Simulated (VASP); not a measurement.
## AgI: band gap against strain

AgI (wurtzite, P6_3mc, 36.129 Å³/atom and stress up to 0.20 GPa in the relaxed cell, c along z) under a strain ε along c (axis z), the other axes held. PBE in VASP (plane waves, PAW), 480 eV, 12×12×4 Γ-centred mesh, Gaussian smearing 0.05 eV; ions are relaxed, or left where forces stay under 0.02 eV/Å, within the symmetry of each cell. Against the start cell, which lies near the measured one, the relaxed cell differs by 5.5 % in volume and 1.7 % in c; the values below rest on it. Gaps are the smallest on the run's k-mesh, which can miss an edge that lies off it, without spin-orbit coupling; in all rows the valence edge lies at Γ and the conduction edge at Γ.

Here s stands for strain and Eg for gap.

```
strain (%)  gap (eV)
----------  --------
0.00           1.370
1.00           1.363
1.50           1.360
2.00           1.356
3.00               ?
```

**Question.** Using a straight line, estimate the missing Eg at s = 3.00 from the other rows, showing the fit.

**Answer.** Means: s 1.1250, Eg 1.3622. About the means, the sum of products is -0.015125 and the sum of squares of s is 2.1875; the slope is their ratio. Least squares gives Eg = 1.3700 - 0.00691·s. Residuals (row less fit): 0.0000, -0.0001, 0.0004, -0.0002; standard error 0.0003 (degrees of freedom: 2). Over these rows the gap moves by -0.69 ± 0.02 eV per unit strain. At the withheld row, Eg = 1.3700 - 0.00691 × 3.0 = 1.3493 eV. The calculation gives 1.348 eV, 0.0013 eV below the prediction (5.9 % of the range of Eg in the table). The row lies outside the fitted rows, so this is an extrapolation. The scatter of the fitted rows lies at the last printed digit.

Spin-orbit coupling is left out, which can shift this property for AgI. Rows are the converged runs of the series near zero and its far end, less any whose ions stayed unrelaxed beside relaxed ones; series whose fitted rows scatter by over a few per cent of the range, as at a crossing or softening among them, aren't shown in this form. Most that stay on the fit to the last digits aren't either.
